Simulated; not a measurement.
In a free linear chain of Se atoms, spin-degenerate bands cross the Fermi level 3 times between Γ and the zone edge.

Level of theory: PBE (plane waves to 420 eV, PAW). Mesh 1×1×64. No spin polarisation, so a magnetic state wasn't tested. Isolated but for its images some 11 Å away. A hypothetical model. It keeps the symmetry and period of its start, so it need not be a minimum against all distortions. Pairing along the axis, which can open a gap, is among the distortions not tried. Values not marked SOC lack spin–orbit coupling.

### Question
What are the conductance and the two-terminal resistance of a perfect, endless piece?

### Answer
Each crossing on the half of the zone with k > 0 has a partner at −k, so it gives one mode in each direction. Counting spin there are 6 modes, each carrying e²/h = 38.74 μS. G = 6 × 38.74 = 232.4 μS and R = 1/G = 4.30 kΩ, whatever the length. Scattering by phonons, roughness and contacts can only raise R.
